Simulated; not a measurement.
Functionals compared on the (100) surface of rock-salt TaC, V on all Ta sites of the top plane (bottom of the slab: a bare face, its two planes held), in the program (plane waves, PAW). The structure was relaxed with PBE; the other rows are single points on it. Cutoff 420 eV.

Model: 12-atom slab, 11.1 Å thick at the start, 12x12x1 mesh, Fermi-Dirac 0.1 eV, dipole correction, 4 atoms held, the rest relaxed; start symmetry kept, larger cells not searched; spin-polarised, no spin-orbit, no U. The starting moment vanished. In PBE it lies 0.48 eV a 1x1 cell over the lowest computed structure of the same composition (V on all Ta sites of the second plane). These notes are the PBE run's.

```
functional  work function of the top face (eV)  magnetic moment of the cell (μB)           rough cost of the single point
----------  ----------------------------------  --------------------------------  ---------------------------------------
PBE                                       4.37                              0.00                                        –
RPBE                                      4.21                              0.00  about 2.4 core-minutes (a rough figure)
```

The program is a code for electronic structure.
